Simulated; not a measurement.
# Short convergence ladders for Fe₂Si (I4mm, 3 atoms in the cell)

```yaml
crystal:
  lattice:
    - [-1.34344, 1.34344, 4.43921]
    - [1.34344, -1.34344, 4.43921]
    - [1.34344, 1.34344, -4.43921]
  atoms:
    - { symbol: Fe, position: [0.34526, 0.34526, 0.00000], spin: 4.0 }
    - { symbol: Fe, position: [0.66037, 0.66037, 0.00000], spin: 4.0 }
    - { symbol: Si, position: [0.00000, 0.00000, 0.00000] }
```
(The spins are starting values, not results.)

Base method: PBEsol, default PAW files made with PBE (plane waves).

Base settings: basis.ecutwfc = 420 eV; kpoints.mp_grid.grid = 8 8 8; hamiltonian.xc = pbesol; hamiltonian.pseudopotentials = {kind: paw} (the program's default PAW files); magnetization.spin_polarized = true; scf.occupations.method = gaussian; scf.occupations.width = 0.1 eV.

The count of work is k-points × plane waves × bands × iterations; it is no time. 

**The cutoff for other potential files**

Level: DFT, PBEsol, plane waves, harder PAW files (source: dft) made with PBE.

In this ladder: hamiltonian.pseudopotentials = {kind: paw, source: dft}.

The second cell is the first with its lattice scaled by 0.98.

The mesh stays at the base's, so the ladder's end is converged at best in this setting alone.

The first pressure column holds the program's estimate of the finite-basis (Pulay) stress, which hides part of the cutoff error; the other is without it.

Only quantities that move along the ladder and can be compared are tabulated.

| basis.ecutwfc | free energy less the last step's (meV/atom) | energy of the compressed cell less the first (meV/atom) | pressure (GPa) | pressure without the Pulay estimate (GPa) | largest difference of a force vector from the last step's (eV/Å) | count of work / last |
|---|---|---|---|---|---|---|
| 380 eV | 4070.47 | -45.26 | -15.94 | -264.04 | 0.414 | 0.11 |
| 465 eV | 985.25 | 6.51 | -5.97 | -84.72 | 0.197 | 0.15 |
| 590 eV | 110.39 | 4.56 | -6.05 | -18.63 | 0.044 | 0.23 |
| 715 eV | 7.54 | 5.86 | -5.84 | -7.10 | 0.003 | 0.28 |
| 845 eV | 0.27 | 6.05 | -5.79 | -5.85 | 0.000 | 0.36 |
| 1015 eV | 0.05 | 6.06 | -5.79 | -5.79 | 0.000 | 0.46 |
| 1265 eV | 0.02 | 6.06 | -5.79 | -5.79 | 0.000 | 0.65 |
| 1690 eV | 0.00 | 6.05 | -5.79 | -5.79 | 0.000 | 1.0 |

Coarsest basis.ecutwfc that holds the pressure without the Pulay estimate within 0.5 GPa of the last step, with all finer ones: 845 eV, at 0.36 of the last step's count of work; the step before is off by 1.3 GPa.

Coarsest basis.ecutwfc that holds the free energy within 5 meV/atom of the last step, with all finer ones: 845 eV, at 0.36 of the last step's count of work; the step before is off by 7.5 meV/atom.

Coarsest basis.ecutwfc that holds the energy of the compressed cell less the first within 1 meV/atom of the last step, with all finer ones: 715 eV, at 0.28 of the last step's count of work; the step before is off by 1.5 meV/atom.

The energy difference between the two cells stays within 1 meV/atom of the last step's from 715 eV on, the total only from 845 eV on: much of the error is common to both cells and cancels.

At the lowest cutoff the pressure without the Pulay estimate lies 258 GPa under the last step's, the usual sign of Pulay stress in an incomplete plane-wave basis.

**The density cutoff**

The mesh stays at the base's, so the ladder's end is converged at best in this setting alone.

Only quantities that move along the ladder and can be compared are tabulated.

| basis.ecutrho_ratio | free energy less the last step's (meV/atom) | pressure (GPa) |
|---|---|---|
| 2 | -0.96 | -5.67 |
| 3 | -0.03 | -5.82 |
| 4 | -0.02 | -5.82 |
| 5 | -0.01 | -5.82 |
| 6 | 0.00 | -5.82 |
| 8 | 0.00 | -5.82 |
| 10 | 0.00 | -5.82 |
| 12 | 0.00 | -5.82 |
| 16 | 0.00 | -5.82 |

Coarsest basis.ecutrho_ratio that holds the free energy within 0.5 meV/atom of the last step, with all finer ones: 3; the step before is off by 0.96 meV/atom.

Coarsest basis.ecutrho_ratio that holds the pressure within 0.05 GPa of the last step, with all finer ones: 3; the step before is off by 0.14 GPa.

**The relaxed cell against the cutoff**

On Fe2Si (I4/mmm, 3 atoms in the cell): atoms on their sites.

In this ladder: relax = cell and atoms.

The mesh stays at the base's, so the ladder's end is converged at best in this setting alone.

Only quantities that move along the ladder and can be compared are tabulated.

| basis.ecutwfc | relaxed volume (Å³/atom) | relaxation steps |
|---|---|---|
| 250 eV | 11.087 | 46 |
| 295 eV | 10.518 | 31 |
| 355 eV | 10.410 | 10 |
| 420 eV | 10.397 | 5 |
| 505 eV | 10.396 | 5 |
| 630 eV | 10.395 | 5 |
| 840 eV | 10.395 | 5 |

Coarsest basis.ecutwfc that holds the relaxed volume within 0.01 Å³/atom of the last step, with all finer ones: 420 eV; the step before is off by 0.015 Å³/atom.

At the lowest cutoff the cell relaxes to a volume 6.7 % larger than at the highest. The program relaxes on a stress corrected for the finite basis.

On the base run: the starting cell comes from a database of computed structures (which also holds hypothetical and non-ambient phases and stackings), without a prior relaxation at this level. Its lattice was rescaled by up to half a per cent. One atom was moved a little off its site on purpose. The magnetic order is the one reached from the typed start; others were not searched systematically.

Left out of this page: 1 run of the series failed or unconverged.

Keys are those of the program.
